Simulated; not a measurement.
A 16-atom cell of (Al,Ga)N started in the wurtzite structure, site fractions Al 0.750, Ga 0.250, short-range order -0.11 in the first shell of the mixed sites (0 is random, a negative value favours unlike neighbours), space group Pmc2_1 at the end, an ordered arrangement that its symmetry holds. The mixed sublattice has 8 sites.

The mixing enthalpy is taken against the end members in the wurtzite type, relaxed in the same cell and mesh.

Methods: PBE (plane waves to 420 eV, PAW); HSE06 (plane waves to 420 eV, PAW). Geometries and values that name no level are of the first. Spin–orbit coupling is left out; PBE gaps are too small against experiment. Its k-point mesh 3×4×4, Fermi–Dirac width 0.01 eV. HSE06 ran on meshes of its own (2×3×3); its edges and gaps are taken over the mesh and over extra points off it, mostly where PBE has its edges.

| cell | energy at zero smearing (eV) | PBE gap (eV) |
|---|---|---|
| AlN | -7394.030 | 4.035 |
| GaN | -33343.342 | 1.710 |
| Al3GaN4 | -13881.310 | 3.392 |

Task: Work out the mixing enthalpy per mixed site and the interaction parameter Ω of a regular solution, and the gap bowing b.

Result: With x = 2/8 of the second end member, ΔH = [-13881.310 − 6/8 × (-7394.030) − 2/8 × (-33343.342)] / 8 = 6 meV against the separate end members. Ω = ΔH / x(1 − x) = 32 meV. b = [0.750 × 4.035 + 0.250 × 1.710 − 3.392] / x(1 − x) = 0.3 eV, from this one cell.
